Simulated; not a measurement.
Start of a relaxation of N4Si3 (beta-Si3N4 type start, 56-atom cell) (held in this type by symmetry, stable or not):

```
CELL_PARAMETERS angstrom
      7.60454     0.00000     2.90520
     -3.80227     6.58572     2.90520
     -3.80227    -6.58572     5.81040
ATOMIC_POSITIONS crystal
  Si 0.15457 0.74844 0.92349
  Si 0.40457 0.99844 0.17349
  Si 0.65457 0.24844 0.42349
  Si 0.90457 0.49844 0.67349
  Si 0.59543 0.00156 0.82651
  Si 0.84543 0.25156 0.07651
  Si 0.09543 0.50156 0.32651
  Si 0.34543 0.75156 0.57651
  Si 0.30933 0.13428 0.90320
  Si 0.55933 0.38428 0.15320
  Si 0.80933 0.63428 0.40320
  Si 0.05933 0.88428 0.65320
  Si 0.44067 0.61572 0.84680
  Si 0.69067 0.86572 0.09680
  Si 0.94067 0.11572 0.34680
  Si 0.19067 0.36572 0.59680
  Si 0.21726 0.44833 0.04220
  Si 0.46726 0.69833 0.29220
  Si 0.71726 0.94833 0.54220
  Si 0.96726 0.19834 0.79220
  Si 0.53274 0.30167 0.70780
  Si 0.78274 0.55167 0.95780
  Si 0.03274 0.80166 0.20780
  Si 0.28274 0.05167 0.45780
  N  0.27083 0.60417 0.93750
  N  0.52083 0.85417 0.18750
  N  0.77083 0.10417 0.43750
  N  0.02083 0.35417 0.68750
  N  0.47917 0.14583 0.81250
  N  0.72917 0.39583 0.06250
  N  0.97917 0.64583 0.31250
  N  0.22917 0.89583 0.56250
  N  0.74693 0.44759 0.77774
  N  0.99693 0.69759 0.02774
  N  0.24693 0.94759 0.27774
  N  0.49693 0.19759 0.52774
  N  0.00307 0.30241 0.97226
  N  0.25307 0.55241 0.22226
  N  0.50307 0.80241 0.47226
  N  0.75307 0.05241 0.72226
  N  0.04471 0.71456 0.74537
  N  0.29471 0.96456 0.99537
  N  0.54471 0.21456 0.24537
  N  0.79471 0.46456 0.49537
  N  0.70529 0.03544 0.00463
  N  0.95529 0.28544 0.25463
  N  0.20529 0.53544 0.50463
  N  0.45529 0.78544 0.75463
  N  0.36028 0.32947 0.03013
  N  0.61028 0.57947 0.28013
  N  0.86028 0.82947 0.53013
  N  0.11028 0.07947 0.78013
  N  0.38972 0.42053 0.71987
  N  0.63972 0.67053 0.96987
  N  0.88972 0.92053 0.21987
  N  0.13972 0.17053 0.46987
```

Level of theory: PBE (plane waves to 420 eV, PAW). No spin–orbit coupling. Its k-point mesh 3×3×3, Fermi–Dirac width 0.01 eV.

Held fixed: nothing of the cell; free forces relaxed under 0.03 eV/Å.

**Question.** What does it relax into, and how much energy is released?

**Answer.** The energy falls by 0.236 eV, and the end has space group P6_3/m, which the start had and the run cannot lower.

```
CELL_PARAMETERS angstrom
      7.66384     0.00000     2.92626
     -3.83192     6.63708     2.92626
     -3.83191    -6.63707     5.85249
ATOMIC_POSITIONS crystal
  Si 0.15459 0.74848 0.92347
  Si 0.40459 0.99848 0.17347
  Si 0.65459 0.24848 0.42347
  Si 0.90459 0.49848 0.67347
  Si 0.59541 0.00152 0.82653
  Si 0.84541 0.25152 0.07653
  Si 0.09541 0.50152 0.32653
  Si 0.34541 0.75152 0.57653
  Si 0.30930 0.13431 0.90319
  Si 0.55930 0.38431 0.15319
  Si 0.80930 0.63431 0.40319
  Si 0.05930 0.88431 0.65319
  Si 0.44070 0.61569 0.84681
  Si 0.69070 0.86569 0.09681
  Si 0.94070 0.11569 0.34681
  Si 0.19070 0.36569 0.59681
  Si 0.21721 0.44833 0.04223
  Si 0.46721 0.69833 0.29223
  Si 0.71721 0.94833 0.54223
  Si 0.96721 0.19833 0.79223
  Si 0.53279 0.30167 0.70777
  Si 0.78279 0.55167 0.95777
  Si 0.03279 0.80167 0.20777
  Si 0.28279 0.05167 0.45777
  N  0.27083 0.60417 0.93750
  N  0.52083 0.85417 0.18750
  N  0.77083 0.10417 0.43750
  N  0.02083 0.35417 0.68750
  N  0.47917 0.14583 0.81250
  N  0.72917 0.39583 0.06250
  N  0.97917 0.64583 0.31250
  N  0.22917 0.89583 0.56250
  N  0.74688 0.44770 0.77771
  N  0.99688 0.69770 0.02771
  N  0.24688 0.94770 0.27771
  N  0.49688 0.19770 0.52771
  N  0.00312 0.30230 0.97229
  N  0.25312 0.55230 0.22229
  N  0.50312 0.80230 0.47229
  N  0.75312 0.05230 0.72229
  N  0.04460 0.71458 0.74541
  N  0.29460 0.96458 0.99541
  N  0.54460 0.21458 0.24541
  N  0.79460 0.46458 0.49541
  N  0.70540 0.03542 0.00459
  N  0.95540 0.28542 0.25459
  N  0.20540 0.53542 0.50459
  N  0.45540 0.78542 0.75459
  N  0.36021 0.32939 0.03020
  N  0.61021 0.57939 0.28020
  N  0.86021 0.82939 0.53020
  N  0.11021 0.07939 0.78020
  N  0.38979 0.42061 0.71980
  N  0.63979 0.67061 0.96980
  N  0.88979 0.92061 0.21980
  N  0.13979 0.17061 0.46980
```
